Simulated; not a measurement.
## Effective masses and thermopower of MgO (Immm)

```yaml
crystal:
  lattice:
    - [0.00742, 2.11406, 2.10340]
    - [2.11406, 0.00742, 2.10340]
    - [2.12148, 2.12148, 0.00000]
  atoms:
    - { symbol: Mg, position: [0.00000, 0.00000, 0.00000] }
    - { symbol: O, position: [0.50000, 0.50000, 0.50000] }
```

Method: PBEsol, rigid bands (plane waves, PAW, scalar-relativistic). Condition of this run: uniaxial stress along [110] of -2 GPa (compression positive) (the target of the relaxation). How the cell was made: cell and atoms relaxed with PBEsol, then loaded as said.

| Quantity | Value |
|---|---|
| band gap | 4.55 eV |
| electron conductivity mass (300 K, dilute) | 0.35 mₑ |
| hole conductivity mass (300 K, dilute) | 2.1 (x), 2.1 (y), 2.3 (z) mₑ, from the diagonal of the conductivity tensor along the cubic axes; x and y aren't principal axes here, and holes are much heavier along [110] than along [1-10] |
| effective density of states N_c (300 K) | 5.2e18 cm⁻³ |
| effective density of states N_v (300 K) | 1.3e20 cm⁻³ |
| density-of-states mass, electrons | 0.35 mₑ |
| density-of-states mass, holes | 3.0 mₑ |
| Seebeck coefficient, n-type 1e19 cm⁻³, 300 K | -171 μV/K |
| best n-type power factor at 300 K for τ = 10 fs (best axis; densities from 1e16 to 1e21 cm⁻³ tried, whether or not they can be reached) | 2.4 μW/(cm·K²) at 3e19 cm⁻³ |
| Seebeck coefficient, p-type 1e19 cm⁻³, 300 K | 481 μV/K |

Rigid bands; masses and Seebeck coefficients take one relaxation time τ for all states and one kind of carrier; polarons and phonon drag are left out. Spin-orbit coupling is left out.
